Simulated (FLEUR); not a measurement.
A self-consistent single point of CuZn (P1, 2 atoms in the cell) with FLEUR.

Method of the run: PBE, all-electron FLAPW (FLEUR), scalar-relativistic valence in FLEUR.

The change in words: atoms moved at random. Reference geometry:
```
CuZn
1.0
    2.99277     0.00000     0.00000
    0.00000     2.99277     0.00000
    0.00000     0.00000     2.99277
Zn Cu
1 1
Direct
  0.50000   0.50000   0.50000
  0.00000   0.00000   0.00000
```

Reference input (self-consistent single point, DFT, PBE, all-electron FLAPW (FLEUR), scalar-relativistic valence): Kmax = 3.5 1/bohr; GmaxXC = 10.5 1/bohr; xcFunctional = pbe; jspins = 1; l_soc = F; mode = gauss; fermiSmearingEnergy = 0.00999582 Htr; mesh (inpgen div1-3) = 7 7 7; inpgen gamma flag = false; Gmax = 10.5 1/bohr; numbands = 0; maxIterBroyd = 25. This run's input differs from it in these lines:

```diff
@@ -10,4 +10,4 @@
 2
-30 0.5000000000 0.5000000000 0.5000000000
-29 0.0000000000 0.0000000000 0.0000000000
+30 0.5090480000 0.4970210000 0.4982660000
+29 -0.0090480000 0.0029790000 0.0017340000
 
@@ -74,3 +74,3 @@
       <atomGroup species="Zinc (Zn)">
-         <relPos label="                   1">1.000/2.000 1.000/2.000 1.000/2.000</relPos>
+         <relPos label="                   1">-.4909520000 .4970210000 .4982660000</relPos>
          <force calculate="T" relaxXYZ="TTT"/>
@@ -78,3 +78,3 @@
       <atomGroup species="Copper (Cu)">
-         <relPos label="                   2">.0000000000 .0000000000 .0000000000</relPos>
+         <relPos label="                   2">-.0090480000 .0029790000 .0017340000</relPos>
          <force calculate="T" relaxXYZ="TTT"/>
```

Output (repeated stretches shortened):

```
 Iteration:     1   Distance:      26.71524434 me/bohr^3
 Iteration:     2   Distance:      17.78805799 me/bohr^3
 Iteration:     3   Distance:       6.77890960 me/bohr^3
 Iteration:     4   Distance:       6.05331376 me/bohr^3
 Iteration:     5   Distance:       8.13231751 me/bohr^3
   [... 8 lines left out ...]
 Iteration:    14   Distance:       0.00032184 me/bohr^3
 Iteration:    15   Distance:       0.00014778 me/bohr^3
 Iteration:    16   Distance:       0.00002980 me/bohr^3
 Iteration:    17   Distance:       0.00000348 me/bohr^3
 Reset of history
 Run finished successfully
 Stop message:
   Structural relaxation: new displacements generated

[file out, last iteration]
             iter=     18
[...]
          total density-effective poten   -5.4870600994E+03
          total charge density-energy d   -1.3932548931E+02
 Updated energy parameters for spin:           1
[...]
 fermi energy and band-weighting factors:
    0.496872    0.582354

[...]
FERMIE:
          first approx. to ef    (T=0)  :   0.281632 htr   (energy of the highest occ. eigenvalue)
          number of occ. states  (T=0)  :       1978
          first approx. to seigv (T=0)  :   2.126895 htr
          sum of weights of occ. states :  11.501458
          sum of semicore charge        :   0.000000 e
          fermi energy=   0.28292 har   work function=  -7.69871 ev
   [... lines left out ...]
          total moment                 =     0.00000
 Direct bandgap for spin            1 :    5.8728282901898743E-002  Htr
   [... lines left out ...]
          0.00340449  electrons lost from core.
               n    l     j    energy       weight
          atom type    2  (spin 1)
          0.00599447  electrons lost from core.
          total charge for spin  1=   58.999999
          interst. charge =       2.521477
          mt charge=             28.626052   27.852470
          total charge  =   58.999999
          zc=    59.000000     qfix=    1.000000
  Isomer shift
```

The run converged in 17 iterations. FLEUR gives forces in its relaxation mode, with a further iteration, so its stop message speaks of a relaxation. Against the reference run the total energy goes up by 3.2 meV/atom.

The starting cell has typed, rounded lattice constants, without a prior relaxation at this level. Its lattice was rescaled by a random factor within 2.5 % of one. For this run, on top of that: atoms moved at random. Spin polarisation is off. Values depend on the basis (sphere radii, cutoffs, local orbitals), which need not be converged. The log's line on a gap gives a spacing of levels on this mesh, which the program prints for metals too.

Cost on one core of a shared machine: roughly 2 min.
